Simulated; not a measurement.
## ZrN: response to strain

The parent structure is ZrN in the rock salt structure (space group Fm-3m, No. 225; a = 4.586 Å; relaxed with 0.1 eV smearing). Axes: x, y, z lie along the cube axes.

Strains are applied to the cell and any free atomic positions relax; under stress the whole cell relaxes.

Level of theory: r2SCAN, no SOC.

Notes on the quantities. energy relative to the base: free energy F.

```json
[
 {"case": "base", "pressure": "0.0 GPa", "energy relative to the base": "0 meV/atom", "shortest interatomic distance": "4.334 bohr", "space group": "Fm-3m (No. 225)"},
 {"case": "isotropic strain +3.86 %", "pressure": "(withheld)", "energy relative to the base": "+117 meV/atom", "shortest interatomic distance": "4.501 bohr", "space group": "Fm-3m (No. 225)"},
 {"case": "uniaxial strain ε_xx = −2.70 %", "pressure": "8.1 GPa", "energy relative to the base": "(withheld)", "shortest interatomic distance": "4.217 bohr", "space group": "I4/mmm (No. 139)"},
 {"case": "uniaxial strain ε_yy = −0.16 %", "pressure": "0.4 GPa", "energy relative to the base": "+0.1 meV/atom", "shortest interatomic distance": "4.327 bohr", "space group": "I4/mmm (No. 139)"},
 {"case": "uniaxial stress, 3 GPa compression along z", "pressure": "–", "energy relative to the base": "+0.6 meV/atom", "shortest interatomic distance": "4.309 bohr", "space group": "I4/mmm (No. 139)"}
]
```

Question: Some entries are withheld; estimate them.

Answer: 
- isotropic strain +3.86 %, pressure: -23.3 GPa
- uniaxial strain ε_xx = −2.70 %, energy relative to the base: +17 meV/atom

Stability under load was not tested beyond the relaxation. All final runs are without spin polarisation. An odd electron count without spin: ZrN.
